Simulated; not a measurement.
Reference: PbSe (Fm-3m), PBEsol with spin-orbit coupling, rigid bands (plane waves, PAW); axes and stresses refer to this cell.

```yaml
crystal:
  lattice:
    - [0.00000, 3.05080, 3.05080]
    - [3.05080, 0.00000, 3.05080]
    - [3.05080, 3.05080, 0.00000]
  atoms:
    - { symbol: Pb, position: [0.00000, 0.00000, 0.00000] }
    - { symbol: Se, position: [0.50000, 0.50000, 0.50000] }
```

hole conductivity mass: 0.29 mₑ
Seebeck coefficient, p-type 1e19 cm⁻³: 353 μV/K
Seebeck coefficient, n-type 1e19 cm⁻³: -274 μV/K

Task: Change: uniaxial stress zz = 1 GPa (compression positive). What happens to hole conductivity mass, Seebeck coefficient, p-type 1e19 cm⁻³, Seebeck coefficient, n-type 1e19 cm⁻³?

Result: hole conductivity mass moves little, to 0.28 mₑ; Seebeck coefficient, p-type 1e19 cm⁻³ grows to 371 μV/K; Seebeck coefficient, n-type 1e19 cm⁻³ rises in size to -287 μV/K.

Task: Change: uniaxial stress zz = 2 GPa (compression positive). What happens to hole conductivity mass, Seebeck coefficient, p-type 1e19 cm⁻³, Seebeck coefficient, n-type 1e19 cm⁻³?

Result: hole conductivity mass decreases to 0.26 mₑ; Seebeck coefficient, p-type 1e19 cm⁻³ increases to 391 μV/K; Seebeck coefficient, n-type 1e19 cm⁻³ grows in size to -299 μV/K.

Masses are for dilute carriers at 300 K, harmonic means over directions unless an axis is named. Seebeck coefficients are for the stated density at 300 K, with one relaxation time for all states and whether or not that doping can be reached. Stresses and pressures are the targets of the relaxation.  The structure type is held under load, also where the real crystal would transform. PBEsol with spin-orbit coupling inverts the order of PbSe's band edges at L, so the computed gap widens under this load (from 0.31 eV to 0.33 eV at 1 GPa and 0.34 eV at 2 GPa), while the real gap narrows under compression. The trends in mass and Seebeck coefficient belong to this inverted band order and may differ in real PbSe.
